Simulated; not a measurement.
**What Pb on a S site does to WS2**

Start from a 12-atom supercell of WS$_{2}$ in the 2H-MoS2 type structure (space group P6_3/mmc, No. 194; a = 3.1543 Å, c = 12.1409 Å; layered, stacked along the Cartesian z axis) at its relaxed geometry.

Now apply this change: a neutral Pb on a S site, atoms relaxed at fixed cell, starting from a slightly rattled geometry.

Method: DFT with PBE-D3(BJ), PAW potentials and a 420 eV plane-wave cutoff, no spin-orbit coupling, earlier PAW set. Γ-centred 5×8×2 mesh, Fermi–Dirac width 0.01 eV.

```tsv
quantity	base	changed	shift
pressure	0.0 GPa	2.9 GPa	+2.9 GPa
```

Final structure:

```
CELL_PARAMETERS angstrom
      4.73144    -2.73170     0.00000
      1.57715     2.73170     0.00000
      0.00000     0.00000    12.14086
ATOMIC_POSITIONS crystal
  W  0.83184 0.50101 0.23938
  W  0.33033 0.00101 0.23844
  W  0.16662 0.50098 0.77328
  W  0.66862 0.00100 0.77237
  Pb 0.84012 0.50102 0.57667
  S  0.33400 0.00098 0.64259
  S  0.16377 0.50101 0.11030
  S  0.66527 0.00101 0.11055
  S  0.16732 0.50101 0.36877
  S  0.66033 0.00101 0.36707
  S  0.83415 0.50101 0.89848
  S  0.33896 0.00099 0.89911
```

In so small a cell the defect repeats every few ångströms: this is an ordered compound, not a dilute defect. The mesh was chosen for an insulator and is coarse for the gapless case. Starting moments died away, wholly or in part, for Pb on a S site; another magnetic solution may exist. The defect cell is spin-polarised and ends with 0.0 μB.
